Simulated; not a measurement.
Start from Cu3N (space group Pm-3m, No. 221; a = 3.765 Å).

Now apply this change: cell and atoms relaxed at a pressure of 0.9 GPa.

Levels (PAW): PBEsol (420 eV, no spin-orbit coupling); r2SCAN (500 eV, no spin-orbit coupling).

The geometry is relaxed with PBEsol.

| Quantity | Result |
|---|---|
| PBEsol gap character | absent |
| PBEsol pressure | 0.9 GPa |
| PBEsol band gap | zero |

### Question
Predict the gap character, pressure, band gap and hole mass from r2SCAN.

### Answer
The gap character changes from absent to indirect, R → M; the pressure goes up by 2.4 GPa, from 0.9 GPa to 3.3 GPa; the band gap goes from zero to 0.15 eV; the hole mass (degenerate bands, along [100]) amounts to 0.12, 0.12, 1.9 mₑ (at R).

Single points use the geometry relaxed with PBEsol. Their cutoffs differ, which shifts pressures a little. Load acts through the strain it causes; cell and atoms are relaxed under it. Masses are band curvatures over ±0.01 Å⁻¹ around the edge. Stability against distortions was not tested. The final runs are not spin-polarised. Gaps under 0.05 eV, about the width of the smearing, are given as zero. The zero or small gap of Cu3N can change with the level of theory.
